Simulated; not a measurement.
(CdSe)7/(CdTe)7 wurtzite (11-20) superlattice on CdSe (CdTe held in this type, which need not be the stable form), space group Pmc2_1.

```yaml
crystal:
  lattice:
    - [7.59097, 0.00000, 0.00000]
    - [0.00000, 7.15444, 0.00000]
    - [0.00000, 0.00000, 32.94665]
  atoms:
    - { symbol: Cd, position: [0.98853, 0.00692, 0.00446] }
    - { symbol: Se, position: [0.00875, 0.37958, 0.00327] }
    - { symbol: Cd, position: [0.67813, 0.50692, 0.00446] }
    - { symbol: Se, position: [0.65791, 0.87958, 0.00327] }
    - { symbol: Cd, position: [0.49394, 0.00556, 0.06996] }
    - { symbol: Se, position: [0.50520, 0.38080, 0.07000] }
    - { symbol: Cd, position: [0.17273, 0.50556, 0.06996] }
    - { symbol: Se, position: [0.16147, 0.88080, 0.07000] }
    - { symbol: Cd, position: [0.99704, 0.00538, 0.13680] }
    - { symbol: Se, position: [0.00295, 0.38114, 0.13632] }
    - { symbol: Cd, position: [0.66963, 0.50538, 0.13680] }
    - { symbol: Se, position: [0.66371, 0.88114, 0.13632] }
    - { symbol: Cd, position: [0.49845, 0.00468, 0.20312] }
    - { symbol: Se, position: [0.50184, 0.38071, 0.20312] }
    - { symbol: Cd, position: [0.16822, 0.50468, 0.20312] }
    - { symbol: Se, position: [0.16482, 0.88071, 0.20312] }
    - { symbol: Cd, position: [0.99704, 0.00538, 0.26945] }
    - { symbol: Se, position: [0.00295, 0.38114, 0.26992] }
    - { symbol: Cd, position: [0.66963, 0.50538, 0.26945] }
    - { symbol: Se, position: [0.66371, 0.88114, 0.26992] }
    - { symbol: Cd, position: [0.49394, 0.00556, 0.33629] }
    - { symbol: Se, position: [0.50520, 0.38080, 0.33625] }
    - { symbol: Cd, position: [0.17273, 0.50556, 0.33629] }
    - { symbol: Se, position: [0.16147, 0.88080, 0.33625] }
    - { symbol: Cd, position: [0.98853, 0.00692, 0.40178] }
    - { symbol: Se, position: [0.00875, 0.37958, 0.40298] }
    - { symbol: Cd, position: [0.67813, 0.50692, 0.40178] }
    - { symbol: Se, position: [0.65791, 0.87958, 0.40298] }
    - { symbol: Cd, position: [0.49897, 0.98451, 0.47212] }
    - { symbol: Te, position: [0.52461, 0.37733, 0.47508] }
    - { symbol: Cd, position: [0.16769, 0.48451, 0.47212] }
    - { symbol: Te, position: [0.14205, 0.87733, 0.47508] }
    - { symbol: Cd, position: [0.98728, 0.98911, 0.55060] }
    - { symbol: Te, position: [0.03350, 0.37831, 0.55012] }
    - { symbol: Cd, position: [0.67939, 0.48911, 0.55060] }
    - { symbol: Te, position: [0.63317, 0.87831, 0.55012] }
    - { symbol: Cd, position: [0.48345, 0.98908, 0.62632] }
    - { symbol: Te, position: [0.53696, 0.37722, 0.62705] }
    - { symbol: Cd, position: [0.18322, 0.48908, 0.62632] }
    - { symbol: Te, position: [0.12971, 0.87722, 0.62705] }
    - { symbol: Cd, position: [0.98133, 0.99068, 0.70312] }
    - { symbol: Te, position: [0.03877, 0.37805, 0.70312] }
    - { symbol: Cd, position: [0.68534, 0.49068, 0.70312] }
    - { symbol: Te, position: [0.62790, 0.87805, 0.70312] }
    - { symbol: Cd, position: [0.48345, 0.98908, 0.77993] }
    - { symbol: Te, position: [0.53696, 0.37722, 0.77920] }
    - { symbol: Cd, position: [0.18322, 0.48908, 0.77993] }
    - { symbol: Te, position: [0.12971, 0.87722, 0.77920] }
    - { symbol: Cd, position: [0.98728, 0.98911, 0.85564] }
    - { symbol: Te, position: [0.03350, 0.37831, 0.85612] }
    - { symbol: Cd, position: [0.67939, 0.48911, 0.85564] }
    - { symbol: Te, position: [0.63317, 0.87831, 0.85612] }
    - { symbol: Cd, position: [0.49897, 0.98451, 0.93413] }
    - { symbol: Te, position: [0.52461, 0.37733, 0.93116] }
    - { symbol: Cd, position: [0.16769, 0.48451, 0.93413] }
    - { symbol: Te, position: [0.14205, 0.87733, 0.93116] }
```

Calculation: PBE (plane waves to 420 eV, PAW). Scalar-relativistic, without spin–orbit coupling; with elements this heavy it can move edges by tenths of an eV. Its k-point mesh 3×4×1, Fermi–Dirac width 0.01 eV.

### Question
List the levels next to the gap at Γ of this cell's own (folded) zone, from the top of the valence band (the table ends after a fixed count of bands, which can cut a degenerate set).

### Answer
| band | E − E_v (eV) |
|---|---|
| v4 | -0.236 |
| v3 | -0.220 |
| v2 | -0.043 |
| v1 | -0.011 |
| c1 | 0.359 |
| c2 | 1.239 |
| c3 | 1.287 |
| c4 | 1.377 |
